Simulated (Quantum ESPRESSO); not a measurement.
Quantum ESPRESSO run on TaB2Mo (Amm2, 4 atoms in the cell): self-consistent single point

Method: LDA (PZ), GBRV 1.5 ultrasoft (LDA) pseudopotentials (plane waves; Quantum ESPRESSO).

Input as run:

```fortran
&CONTROL
   calculation = 'scf'
   prefix = 'scf'
   outdir = './tmp/'
   pseudo_dir = './'
   verbosity = 'high'
   tprnfor = .true.
   tstress = .true.
/
&SYSTEM
   ibrav = 0
   nat = 4
   ntyp = 3
   ecutwfc = 40
   ecutrho = 320
   occupations = 'smearing'
   smearing = 'gauss'
   degauss = 0.019992
/
&ELECTRONS
   conv_thr = 1.0e-11
/
ATOMIC_SPECIES
Ta   180.9479  ta_lda_v1.uspp.F.UPF
B     10.8100  b_lda_v1.4.uspp.F.UPF
Mo    95.9500  mo_lda_v1.uspp.F.UPF
CELL_PARAMETERS {angstrom}
   3.0527400000     0.0000000000     0.0000000000
   0.0000000000     1.5758270000     4.1893400000
   0.0000000000    -1.5758270000     4.1893400000
ATOMIC_POSITIONS {angstrom}
Ta    0.0000000000    0.0000000000    1.2232872800
B     1.5263700000    0.0000000000    4.6805820084
B     0.0000000000    0.0000000000    3.6842731696
Mo    1.5263700000    0.0000000000    7.1692175420
K_POINTS {automatic}
7 8 8  0 0 0
```

Log, with long lists cut:

```
     Message from routine setup:
     using ibrav=0 with symmetry is DISCOURAGED, use correct ibrav instead
     G-vector sticks info
     --------------------
     sticks:   dense  smooth     PW     G-vecs:    dense   smooth      PW
     Sum        1245     617    203                26265     9279    1813

     bravais-lattice index     =            0
     lattice parameter (alat)  =       5.7688  a.u.
     unit-cell volume          =     272.0010 (a.u.)^3
     number of atoms/cell      =            4
     number of atomic types    =            3
     number of electrons       =        33.00
     number of Kohn-Sham states=           21
     kinetic-energy cutoff     =      40.0000  Ry
     charge density cutoff     =     320.0000  Ry
     scf convergence threshold =      1.0E-11
     mixing beta               =       0.7000
     number of iterations used =            8  plain     mixing
     Exchange-correlation= SLA  PZ   NOGX NOGC
                           (   1   1   0   0   0   0   0)

     crystal axes: (cart. coord. in units of alat)
               a(1) = (   1.000000   0.000000   0.000000 )
               a(2) = (   0.000000   0.516201   1.372321 )
               a(3) = (   0.000000  -0.516201   1.372321 )

     reciprocal axes: (cart. coord. in units 2 pi/alat)
               b(1) = (  1.000000  0.000000 -0.000000 )
               b(2) = ( -0.000000  0.968615  0.364346 )
               b(3) = (  0.000000 -0.968615  0.364346 )

     ./ta_lda_v1.uspp.F.UPF
     Pseudo is Ultrasoft + core correction, Zval = 13.0
     Using radial grid of  921 points,  7 beta functions with:
     Q(r) pseudized with  6 coefficients,  rinner =    1.300   1.300   1.300
                                                       1.300   1.300   1.300
                                                       1.300

     ./b_lda_v1.4.uspp.F.UPF
     Pseudo is Ultrasoft + core correction, Zval =  3.0
   [... lines left out ...]
         3        B      tau(   3) = (   0.0000000   0.0000000   1.2068742  )
         4        Mo     tau(   4) = (   0.5000000   0.0000000   2.3484534  )

   Crystallographic axes

     site n.     atom                  positions (cryst. coord.)
         1        Ta     tau(   1) = (  0.0000000  0.1460000  0.1460000  )
         2        B      tau(   2) = (  0.5000000  0.5586300  0.5586300  )
         3        B      tau(   3) = (  0.0000000  0.4397200  0.4397200  )
         4        Mo     tau(   4) = (  0.5000000  0.8556500  0.8556500  )

     number of k points=    84  Gaussian smearing, width (Ry)=  0.0200
                       cart. coord. in units 2pi/alat
        k(    1) = (   0.0000000   0.0000000   0.0000000), wk =   0.0044643
        k(    2) = (   0.0000000  -0.1210769   0.0455433), wk =   0.0178571
        k(    3) = (   0.0000000  -0.2421538   0.0910865), wk =   0.0178571
   [... 81 lines left out ...]

     Dense  grid:    26265 G-vectors     FFT dimensions: (  36,  50,  50)

     Smooth grid:     9279 G-vectors     FFT dimensions: (  24,  36,  36)

     Initial potential from superposition of free atoms

     starting charge      32.9978, renormalised to      33.0000

     negative rho (up, down):  9.057E-02 0.000E+00
     Self-consistent Calculation

     iteration #  1     ecut=    40.00 Ry     beta= 0.70
     Davidson diagonalization with overlap

---- Real-time Memory Report at c_bands before calling an iterative solver
           202 MiB given to the printing process from OS
            65 MiB allocation reported by mallinfo(arena+hblkhd)
------------------
     ethr =  1.00E-02,  avg # of iterations =  2.0

     negative rho (up, down):  9.414E-02 0.000E+00

     total energy              =    -294.17826385 Ry
     estimated scf accuracy    <       0.41715144 Ry

     iteration #  2     ecut=    40.00 Ry     beta= 0.70
     Davidson diagonalization with overlap

---- Real-time Memory Report at c_bands before calling an iterative solver
           254 MiB given to the printing process from OS
            92 MiB allocation reported by mallinfo(arena+hblkhd)
------------------
     ethr =  1.26E-03,  avg # of iterations =  3.8

     negative rho (up, down):  9.505E-02 0.000E+00

     total energy              =    -294.24875019 Ry
   [... lines left out ...]
     estimated scf accuracy    <       0.05286771 Ry

   [... 8 blocks of this kind left out ...]

     iteration # 12     ecut=    40.00 Ry     beta= 0.70
     Davidson diagonalization with overlap

---- Real-time Memory Report at c_bands before calling an iterative solver
           257 MiB given to the printing process from OS
            94 MiB allocation reported by mallinfo(arena+hblkhd)
------------------
     ethr =  2.86E-13,  avg # of iterations =  3.1

     negative rho (up, down):  9.640E-02 0.000E+00

     total energy              =    -294.39061653 Ry
     estimated scf accuracy    <          1.6E-11 Ry

     iteration # 13     ecut=    40.00 Ry     beta= 0.70
     Davidson diagonalization with overlap

---- Real-time Memory Report at c_bands before calling an iterative solver
           257 MiB given to the printing process from OS
            94 MiB allocation reported by mallinfo(arena+hblkhd)
------------------
     ethr =  1.00E-13,  avg # of iterations =  1.5

     negative rho (up, down):  9.640E-02 0.000E+00
     End of self-consistent calculation

          k = 0.0000 0.0000 0.0000 (  1169 PWs)   bands (ev):

   -46.8197 -40.1988 -14.6797 -14.3602 -14.2905 -13.3076 -13.2860 -13.1463
     7.7903  12.7098  16.0019  16.7686  16.9318  16.9919  19.0416  20.3254
    20.8281  21.1299  22.8453  23.5771  24.1254

     occupation numbers
     1.0000   1.0000   1.0000   1.0000   1.0000   1.0000   1.0000   1.0000
     1.0000   1.0000   1.0000   1.0000   1.0000   1.0000   1.0000   0.9991
     0.6944   0.1444   0.0000   0.0000   0.0000

          k = 0.0000-0.1211 0.0455 (  1155 PWs)   bands (ev):

   -46.8171 -40.1957 -14.6661 -14.4140 -14.2779 -13.3819 -13.2685 -13.1483
     8.0909  12.9287  15.1814  16.2578  16.9933  18.3272  19.2792  19.7702
    20.1580  20.8657  22.4672  24.4035  24.9250

     occupation numbers
     1.0000   1.0000   1.0000   1.0000   1.0000   1.0000   1.0000   1.0000
     1.0000   1.0000   1.0000   1.0000   1.0000   1.0000   1.0000   1.0000
     1.0000   0.6229   0.0000   0.0000   0.0000

   [... 82 blocks of this kind left out ...]

     the Fermi energy is    20.9259 ev

!    total energy              =    -294.39061653 Ry
     estimated scf accuracy    <          8.4E-13 Ry
     smearing contrib. (-TS)   =      -0.00415500 Ry
     internal energy E=F+TS    =    -294.38646154 Ry

     The total energy is F=E-TS. E is the sum of the following terms:
     one-electron contribution =     -21.96075907 Ry
     hartree contribution      =      32.62793255 Ry
     xc contribution           =     -67.71902057 Ry
     ewald contribution        =    -237.33461445 Ry

     convergence has been achieved in  13 iterations

     negative rho (up, down):  9.640E-02 0.000E+00

     Forces acting on atoms (cartesian axes, Ry/au):

     atom    1 type  1   force =     0.00000000    0.00000000    0.01006957
     atom    2 type  2   force =     0.00000000    0.00000000    0.00156510
     atom    3 type  2   force =     0.00000000    0.00000000   -0.00337765
     atom    4 type  3   force =     0.00000000    0.00000000   -0.00825703

     Total force =     0.013544     Total SCF correction =     0.000003

     negative rho (up, down):  9.640E-02 0.000E+00
          total   stress  (Ry/bohr**3)                   (kbar)     P=      117.96
   0.00076449   0.00000000   0.00000000          112.46        0.00        0.00
   0.00000000   0.00082787   0.00000000            0.00      121.78        0.00
   0.00000000   0.00000000   0.00081323            0.00        0.00      119.63

   JOB DONE.
```

The run converged in 13 iterations.

The starting cell comes from a database of computed structures (which also holds hypothetical and non-ambient phases and stackings), without a prior relaxation at this level. Its lattice was rescaled by a random factor within 2.5 % of one. Spin polarisation is off. With a pressure of about 12 GPa the cell is away from its equilibrium volume at this level.

Cost on one core of a shared machine: roughly 40 s.
